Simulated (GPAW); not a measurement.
A self-consistent single point of MgS (Imm2, 16 atoms in the cell) with GPAW.

Level of theory: LDA (Perdew-Wang 92), GPAW PAW datasets LDA (gpaw-data 1.0.1) (plane waves; GPAW).

The change in words: 2 x 2 x 2 supercell, one Mg atom moved by 0.02 angstrom along z; kpts: 5 5 5 → 3 3 3; occupations.width: 0 eV → 0.05 eV. Reference geometry:
```
CELL_PARAMETERS angstrom
      0.00000     2.84729     2.84729
      2.84729     0.00000     2.84729
      2.84729     2.84729     0.00000
ATOMIC_POSITIONS crystal
  Mg 0.00000 0.00000 0.00000
  S  0.75000 0.75000 0.75000
```

Reference input (self-consistent single point, DFT LDA (Perdew-Wang 92), plane waves, GPAW PAW datasets LDA (gpaw-data 1.0.1)): mode = pw; ecut = 850 eV; xc = LDA; kpts = 5 5 5; mesh shift (steps) = 0 0 0; occupations.name = fermi-dirac; occupations.width = 0 eV; nbands = -4; convergence.density = 1e-05 e/electron; convergence.energy = 1e-05 eV/electron; convergence.bands = -2; symmetry.symmorphic = false. This run's input differs from it in these lines:

```diff
@@ -4,8 +4,22 @@
 
-atoms = Atoms(['Mg', 'S'],
-              cell=[[0.000000, 2.847286, 2.847286],
-                    [2.847286, 0.000000, 2.847286],
-                    [2.847286, 2.847286, 0.000000]],
-              scaled_positions=[[0.000000, 0.000000, 0.000000],
-                                [0.750000, 0.750000, 0.750000]],
+atoms = Atoms(['Mg', 'Mg', 'Mg', 'Mg', 'Mg', 'Mg', 'Mg', 'Mg', 'S', 'S', 'S', 'S', 'S', 'S', 'S', 'S'],
+              cell=[[0.000000, 5.694572, 5.694572],
+                    [5.694572, 0.000000, 5.694572],
+                    [5.694572, 5.694572, 0.000000]],
+              scaled_positions=[[0.001756, 0.001756, -0.001756],
+                                [0.000000, 0.000000, 0.500000],
+                                [0.000000, 0.500000, 0.000000],
+                                [0.000000, 0.500000, 0.500000],
+                                [0.500000, 0.000000, 0.000000],
+                                [0.500000, 0.000000, 0.500000],
+                                [0.500000, 0.500000, 0.000000],
+                                [0.500000, 0.500000, 0.500000],
+                                [0.375000, 0.375000, 0.375000],
+                                [0.375000, 0.375000, 0.875000],
+                                [0.375000, 0.875000, 0.375000],
+                                [0.375000, 0.875000, 0.875000],
+                                [0.875000, 0.375000, 0.375000],
+                                [0.875000, 0.375000, 0.875000],
+                                [0.875000, 0.875000, 0.375000],
+                                [0.875000, 0.875000, 0.875000]],
               pbc=True)
@@ -14,4 +28,4 @@
             xc='LDA',
-            kpts=(5, 5, 5),
-            occupations={'name': 'fermi-dirac', 'width': 0.0},
+            kpts=(3, 3, 3),
+            occupations={'name': 'fermi-dirac', 'width': 0.05},
             nbands=-4,
```

Output (repeated stretches shortened):

```
     iter     time        total  log10-change:
                         energy   eigst   dens
iter:   1 --:--:--   -78.920386   +0.24
iter:   2 --:--:--   -78.342935   -0.52  -1.08
iter:   3 --:--:--   -75.534528   -0.37  -1.12
iter:   4 --:--:--   -75.503842   -0.97  -1.44
iter:   5 --:--:--   -80.309641   -0.88  -1.55
iter:   6 --:--:--   -75.441450   -0.91  -1.14
iter:   7 --:--:--   -75.474139   -2.19  -2.40
iter:   8 --:--:--   -75.470360   -2.65  -2.47
iter:   9 --:--:--   -75.469648   -2.88  -2.79
iter:  10 --:--:--   -75.469328c  -3.91  -3.13
iter:  11 --:--:--   -75.468724c  -4.50  -3.08
   [... lines left out ...]
iter: 120 --:--:--   -75.468580c  -6.38  -14.23c

Did not converge!

Here are some tips:

1) Make sure the geometry and spin-state is physically sound.
2) Use less aggressive density mixing.
3) Solve the eigenvalue problem more accurately at each scf-step.
4) Use a smoother distribution function for the occupation numbers.
5) Try adding more empty states.
6) Use enough k-points.
7) Don't let your structure optimization algorithm take too large steps.
8) Solve the Poisson equation more accurately.
9) Better initial guess for the wave functions.

See details here:

    https://gpaw.readthedocs.io/documentation/convergence.html
Traceback (most recent call last):
   [... frames left out ...]
gpaw.KohnShamConvergenceError: Did not converge!  See text output for help.
```

The run ended unconverged after 120 iterations. 

The starting cell comes from a database of computed structures (which also holds hypothetical and non-ambient phases and stackings), without a prior relaxation at this level. Its lattice was rescaled by up to half a per cent. For this run, on top of that: 2 x 2 x 2 supercell, one Mg atom moved by 0.02 angstrom along z.

Cost on one core of a shared machine: roughly 40 min.
